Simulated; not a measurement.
Input:

```
CELL_PARAMETERS angstrom
      4.59667     0.00000     0.00000
      2.29834     3.98083     0.00000
      2.29834    -1.32694     3.78356
ATOMIC_POSITIONS crystal
  Na 0.00000 0.00000 0.00000
  I  0.00000 0.50000 0.50000
```

No spin polarisation.

The values are results of PBE (PAW, no spin-orbit coupling), not measurements. Settings: 9×9×9 k-points, 0.05 eV Fermi–Dirac smearing.

Q: What is the computed mean in-plane stress (compression positive)?

A: +0.1 GPa.

Q: What electron mass does the calculation give?

A: 0.27 mₑ (at Γ).

Q: Predict the valence-band top at Γ (three highest levels, from the VBM).

A: 0.00, 0.00, -0.03 eV.

Q: Predict the space group.

A: R-3m (No. 166).

With I present, leaving out spin-orbit coupling can change the band edges. The levels and masses belong to the bands next to the band gap. The cells carry an imposed strain or load. Effective masses come from finite differences of ±0.01 Å⁻¹. Whether these cells are dynamically stable was not tested. The cell was made from NaI in the rock salt structure (space group Fm-3m, No. 225) by this change: biaxial strain −0.42 %, plane normal [111], relaxed out of plane.
